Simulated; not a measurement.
Take BiOF (space group P4/nmm, No. 129) as the base.

```yaml
crystal:
  lattice:
    - [3.97015, 0.00000, 0.00000]
    - [0.00000, 3.97015, 0.00000]
    - [0.00000, 0.00000, 5.74439]
  atoms:
    - { symbol: Bi, position: [0.00000, 0.50000, 0.71623] }
    - { symbol: Bi, position: [0.50000, 0.00000, 0.28377] }
    - { symbol: O, position: [0.50000, 0.50000, 0.50000] }
    - { symbol: O, position: [0.00000, 0.00000, 0.50000] }
    - { symbol: F, position: [0.50000, 0.50000, 0.00000] }
    - { symbol: F, position: [0.00000, 0.00000, 0.00000] }
```

Cartesian axes are those of the cell as printed.

Level of theory: plane-wave PAW DFT at the PBEsol level (unnamed code 420 eV), without spin-orbit coupling.

Strains are applied to the cell and any free atomic positions relax; under biaxial strain the out-of-plane vector relaxes too.

One change was made to it. Results:

The electron mass changes from 1.1 mₑ along k, 0.35 mₑ across (at Z) to 1.0 mₑ along k, 0.35 mₑ across (at Z); the smallest direct gap goes up by 0.214 eV to 3.22 eV.

Which change produced these results?
A. biaxial strain −4.74 %, plane normal [001], relaxed out of plane
B. uniaxial strain ε_zz = +0.80 %
C. biaxial strain +2.68 %, plane normal [001], relaxed out of plane
D. biaxial strain −1.74 %, plane normal [001], relaxed out of plane

D, biaxial strain −1.74 %, plane normal [001], relaxed out of plane. For comparison, the electron mass in the other runs: uniaxial strain ε_zz = +0.80 % gives 1.1 mₑ along k, 0.35 mₑ across (at Z); biaxial strain −4.74 %, plane normal [001], relaxed out of plane gives 0.90 mₑ along k, 0.36 mₑ across (off the special points); biaxial strain +2.68 %, plane normal [001], relaxed out of plane gives 1.2 mₑ along k, 0.35 mₑ across (at Z).

With Bi present, leaving out spin-orbit coupling can change the band edges. Masses are band curvatures over ±0.01 Å⁻¹ around the edge. Along k means along the line from Γ to the band edge. Stability against distortions was not tested. The base started in Pmn2_1 and relaxed to P4/nmm at this level.
